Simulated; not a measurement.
CdTe under load (space group R3m), r2SCAN with spin-orbit coupling, rigid bands. Condition of this run: uniaxial stress along [111] of 1 GPa (compression positive) (the target of the relaxation). Band gap 0.88 eV, N_c = 6.82e17 cm⁻³ and N_v = 6.98e18 cm⁻³ at 300 K, conductivity masses, averaged over directions, of 0.0959 mₑ (electrons) and 0.424 mₑ (holes). Under this load holes are much lighter along [111] than across it. Take k_BT = 0.02585 eV.

Q: A film of it is 5 nm thick. Estimate the confinement energies in an infinite well.

A: ħ²π²/(2m t²) = 0.376 eV·nm²/(m/mₑ × t²) gives 157 meV for electrons and 35.5 meV for holes, so the gap would widen to about 1.07 eV. Finite barriers and nonparabolic bands lower this, and with several valleys or bands the heaviest mass along the normal sets the lowest level, not this average.

Q: What thermal injection velocity √(2k_BT/πm) limits a ballistic channel?

A: 1.74e7 cm/s for electrons and 8.26e6 cm/s for holes, a ratio of √(m_h/m_e) = 2.10, for dilute carriers and the averaged masses. For holes the true limit depends on the channel's direction.

Q: Find the intrinsic carrier density and the intrinsic Fermi level.

A: n_i = √(N_c N_v) exp(−E_g/2k_BT) = 2.18e18 × exp(−17.02) = 8.9e10 cm⁻³. The level lies (k_BT/2) ln(N_v/N_c) = 30 meV from mid-gap (positive towards the conduction band). Each 0.1 eV added to the gap lowers n_i by a factor of 6.9.

Rigid bands with the computed gap; masses take one relaxation time for all states.
